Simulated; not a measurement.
Starting geometry of a relaxation of a model of amorphous Hf$_{18}$O$_{37}$Li$_{2}$, as a machine-learned potential (CHGNet) left it. It is a model cell: composition and starting density were chosen by hand, and all elements were melted together.

```yaml
crystal:
  lattice:
    - [8.97199, 0.00000, 0.00000]
    - [0.00000, 8.97199, 0.00000]
    - [0.00000, 0.00000, 8.97199]
  atoms:
    - { symbol: Hf, position: [0.26980, 0.29483, 0.70404] }
    - { symbol: Hf, position: [0.83813, 0.72486, 0.02862] }
    - { symbol: Hf, position: [0.64643, 0.35088, 0.91682] }
    - { symbol: Hf, position: [0.31839, 0.06301, 0.05900] }
    - { symbol: Hf, position: [0.41464, 0.96454, 0.48013] }
    - { symbol: Hf, position: [0.89426, 0.43422, 0.26221] }
    - { symbol: Hf, position: [0.21020, 0.41767, 0.07634] }
    - { symbol: Hf, position: [0.25220, 0.74821, 0.83240] }
    - { symbol: Hf, position: [0.74794, 0.15690, 0.54924] }
    - { symbol: Hf, position: [0.76242, 0.83264, 0.42704] }
    - { symbol: Hf, position: [0.55418, 0.51518, 0.56012] }
    - { symbol: Hf, position: [0.13649, 0.78219, 0.18601] }
    - { symbol: Hf, position: [0.50551, 0.64767, 0.17703] }
    - { symbol: Hf, position: [0.20745, 0.63219, 0.48920] }
    - { symbol: Hf, position: [0.60933, 0.97968, 0.86061] }
    - { symbol: Hf, position: [0.53920, 0.24086, 0.25541] }
    - { symbol: Hf, position: [0.91476, 0.52203, 0.66576] }
    - { symbol: Hf, position: [0.89589, 0.09214, 0.17628] }
    - { symbol: O, position: [0.55145, 0.45882, 0.34743] }
    - { symbol: O, position: [0.38023, 0.95278, 0.85543] }
    - { symbol: O, position: [0.60339, 0.95703, 0.62189] }
    - { symbol: O, position: [0.90864, 0.84129, 0.24262] }
    - { symbol: O, position: [0.99846, 0.54161, 0.43659] }
    - { symbol: O, position: [0.08103, 0.68738, 0.67442] }
    - { symbol: O, position: [0.24806, 0.23643, 0.92222] }
    - { symbol: O, position: [0.73647, 0.66578, 0.58320] }
    - { symbol: O, position: [0.27803, 0.58780, 0.25202] }
    - { symbol: O, position: [0.89111, 0.97031, 0.56578] }
    - { symbol: O, position: [0.53900, 0.14244, 0.00918] }
    - { symbol: O, position: [0.11397, 0.01601, 0.14886] }
    - { symbol: O, position: [0.50309, 0.45578, 0.05649] }
    - { symbol: O, position: [0.20914, 0.84387, 0.39717] }
    - { symbol: O, position: [0.01974, 0.30156, 0.12481] }
    - { symbol: O, position: [0.05442, 0.79834, 0.94424] }
    - { symbol: O, position: [0.71578, 0.03872, 0.32245] }
    - { symbol: O, position: [0.54510, 0.77322, 0.37149] }
    - { symbol: O, position: [0.32948, 0.80042, 0.07395] }
    - { symbol: O, position: [0.81741, 0.96556, 0.98452] }
    - { symbol: O, position: [0.32555, 0.26917, 0.19520] }
    - { symbol: O, position: [0.72439, 0.17126, 0.78422] }
    - { symbol: O, position: [0.50190, 0.38583, 0.74819] }
    - { symbol: O, position: [0.42093, 0.02889, 0.26572] }
    - { symbol: O, position: [0.53339, 0.19052, 0.47685] }
    - { symbol: O, position: [0.75047, 0.38707, 0.57338] }
    - { symbol: O, position: [0.05827, 0.35771, 0.69443] }
    - { symbol: O, position: [0.32239, 0.45138, 0.54361] }
    - { symbol: O, position: [0.61569, 0.76902, 0.99420] }
    - { symbol: O, position: [0.26310, 0.10393, 0.58579] }
    - { symbol: O, position: [0.74584, 0.60790, 0.20347] }
    - { symbol: O, position: [0.91849, 0.22040, 0.38152] }
    - { symbol: O, position: [0.80633, 0.52594, 0.87901] }
    - { symbol: O, position: [0.74296, 0.28624, 0.14102] }
    - { symbol: O, position: [0.25784, 0.54012, 0.89291] }
    - { symbol: O, position: [0.02167, 0.58053, 0.12721] }
    - { symbol: O, position: [0.37250, 0.73053, 0.62811] }
    - { symbol: Li, position: [0.07584, 0.06308, 0.47877] }
    - { symbol: Li, position: [0.95498, 0.93806, 0.78326] }
```

Computed with PBE, scalar-relativistic without spin-orbit coupling (plane waves to 420 eV, PAW). Sampling: the zone centre alone; Fermi-Dirac width 0.02 eV; no spin polarisation. The cell may change its shape at fixed volume.

Cut-offs for bonds: Hf-Hf 3.34 Å, Hf-O 2.84 Å, Hf-Li 3.10 Å, O-O 1.58 Å, O-Li 2.33 Å, Li-Li 2.86 Å. Two cations that share two anions don't count as bonded, nor two that share one unless they lie closer than Hf-Hf 3.25 Å, Hf-Li 3.02 Å, Li-Li 2.78 Å.

**Question.** What does the relaxation do?

**Answer.** The energy falls by 21 meV/atom in 26 steps, and the largest force component goes from 0.54 to 0.019 eV/Å. The calculation finished and met its thresholds. Stress components of up to 2.6 GPa stay. Mean coordination at one set of cut-offs (metal atoms count anions alone where O, N, F or Cl are present): Hf 6.56 to 6.61, O 3.35 to 3.38, Li 3.00 to 3.00.

**Question.** How do the atoms move (Å, apart from the cell's own change and a common shift)?

**Answer.** 
```tsv
atom	dx	dy	dz
Li57	-0.33	0.84	0.02
Li56	0.12	-0.68	0.32
O19	0.64	-0.22	0.09
O44	-0.09	-0.07	0.61
O55	0.17	-0.47	0.12
O50	-0.36	0.27	0.02
O49	-0.07	0.36	0.09
O46	0.04	-0.23	-0.22
Hf13	-0.02	0.22	-0.22
O31	0.27	0.12	-0.02
Hf6	-0.25	0.11	0.02
O25	-0.22	-0.11	-0.03
Hf3	0.14	0.05	-0.19
O52	0.05	-0.04	-0.23
Hf11	-0.05	-0.21	0.10
O40	0.13	-0.18	0.02
O41	-0.16	-0.12	0.08
O36	-0.19	0.08	-0.06
O39	0.12	0.13	-0.12
Hf5	0.01	0.17	-0.12
Hf14	0.13	-0.14	-0.04
O33	-0.02	0.00	0.19
O51	0.09	0.16	0.05
O22	0.10	0.14	0.06
Hf10	-0.15	-0.09	-0.06
O32	0.07	-0.06	0.15
O34	0.09	-0.07	0.13
O47	0.03	0.10	-0.13
O53	-0.06	-0.14	0.03
O26	-0.03	-0.09	-0.12
O21	-0.04	-0.03	-0.14
Hf2	0.09	0.12	0.02
Hf8	0.04	-0.14	0.04
Hf16	0.08	-0.03	-0.11
O30	0.05	0.05	0.12
O42	-0.03	0.08	-0.11
O20	-0.01	-0.10	-0.10
O24	0.13	-0.01	0.02
O54	-0.08	0.05	0.08
Hf7	-0.10	-0.03	0.06
Hf4	-0.06	0.05	-0.08
O48	-0.07	-0.05	0.07
O35	-0.06	-0.02	-0.08
O38	0.09	0.04	-0.03
O28	-0.06	0.02	-0.08
O29	-0.04	-0.02	-0.09
Hf1	-0.09	0.04	0.01
Hf15	-0.02	-0.08	-0.04
O45	-0.06	0.05	-0.05
Hf17	0.03	0.07	-0.03
O43	-0.03	0.07	0.03
Hf18	0.04	0.04	0.05
Hf12	0.01	0.02	0.07
O27	0.03	0.02	-0.06
Hf9	-0.04	-0.01	-0.05
O37	0.01	0.01	-0.03
O23	0.03	-0.01	0.00
```
